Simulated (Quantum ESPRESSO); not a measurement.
Quantum ESPRESSO 7.5, DFT, PBE, plane waves, SSSP 1.1.2 efficiency PBE: Cu(100) slab of 5 layers, 1x1 (Cu5), unrelaxed, 5 atoms. Basis and mesh were picked for this test and aren't claimed converged.

```
Property                                             Value
------------------------  --------------------------------
cell                      2.56, 2.56, 19.23 Å; 90, 90, 90°
task                                                   scf
k mesh                                               7×7×1
ecutwfc                                              45 Ry
ecutrho                                             360 Ry
occupations                                       smearing
smearing                                                mv
degauss                                            0.02 Ry
conv_thr                                          5e-09 Ry
tprnfor                                               true
tstress                                              false
k-point pools (-nk)                                      4
diagonalization                            david (default)
k-points computed                                       10
bands                                                   58
electrons                                               95
G-vectors of the density                             97963
FFT grid                                         30×30×225
symmetry operations                                     16
```

Settings of this run: mixing_mode = plain, mixing_beta = 0.7, mixing_ndim = 2; 8 ranks.

```tsv
SCF iteration	band solver's avg # of iterations (first pass)	estimated scf accuracy (Ry)
1	7.0	52.27490853
2	9.2	625.83616440
3	5.9	112.67496440
4	3.9	22.47368188
5	7.0	459.49180169
6	8.3	322.09961276
7	4.4	16.30350704
8	3.1	20.68682242
9	6.8	309.41248759
10	7.6	456.63424982
11	5.6	169.71340382
12	5.6	54.84450113
13	6.5	324.31240900
14	7.1	689.32305833
…	…	…
51	8.4	774.00299823
52	7.5	60.63915043
53	6.8	214.24634414
54	9.5	770.43503569
55	7.9	751.61731438
56	7.9	60.44955604
57	7.0	212.35644854
58	9.4	774.99247256
…	…	…
93	7.0	213.11129995
94	9.4	774.58048932
95	8.1	765.12970891
96	7.8	60.67190813
97	6.9	213.03697987
98	9.2	774.20579797
99	8.3	768.16032885
100	8.0	60.77657863
```

It was not converged after the 100 iterations allowed.

Q: Which change of settings makes this cycle converge?

A: This is not unique; one that fits is mixing_ndim = 4 (27 SCF iterations) or mixing_ndim = 8 (default) (28 SCF iterations), all else kept. The other changes of this size gave: mixing_ndim = 16 (48). With more settings changed, the fewest of all runs of this system: mixing_mode = local-TF, mixing_beta = 0.4, mixing_ndim = 8 (default) (18). Counts are of single runs.
